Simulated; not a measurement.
System: Ti-vacancy pair (Ti on one host Ru site, one Ru site vacant) in hcp Ru (neutral cell). The step: direct exchange of Ti with the vacancy (Ti-vacancy distance between ideal sites 2.66 Å throughout); the atom moves 2.43 Å along (-0.63, -0.32, 0.45) of the unit cell; the moving atom starts with neighbours 2 Ru at 2.64, 2 Ru at 2.69, 2 Ru at 2.73, 3 Ru at 2.76, 2 Ru at 2.76 Å and ends with 2 Ru at 2.64, 2 Ru at 2.69, 2 Ru at 2.73, 3 Ru at 2.76, 2 Ru at 2.76 Å. DFT values are from the program (plane-wave PAW, 420 eV unless said) in a cell of 36 host sites, spin-restricted, static, with no finite-size correction. Forms of the defect that were not tried may lie lower. For the PBE band: the program found a first-order saddle point.

| Level | Forward barrier (eV) | Cost of the band or of the saddle's single point |
|---|---|---|
| CHGNet universal potential (has no charge state), its own band | 0.28 | - |
| PBE, a 2×2×2 k-point mesh shifted by half a step along c, band relaxed | 0.85 | about 60 core-minutes (a rough figure) |
| PBE, a 4×4×4 k-point mesh shifted by half a step along c, same geometries | 0.71 | very roughly 7 core-minutes |
| r2SCAN at 500 eV, a 2×2×2 k-point mesh shifted by half a step along c, same geometries | (withheld) | roughly 2.7 core-minutes |

Q: Fill in the missing entries.

A: 
- r2SCAN at 500 eV, a 2×2×2 k-point mesh shifted by half a step along c, same geometries, Forward barrier (eV): 0.83

The program is a code for electronic structure.
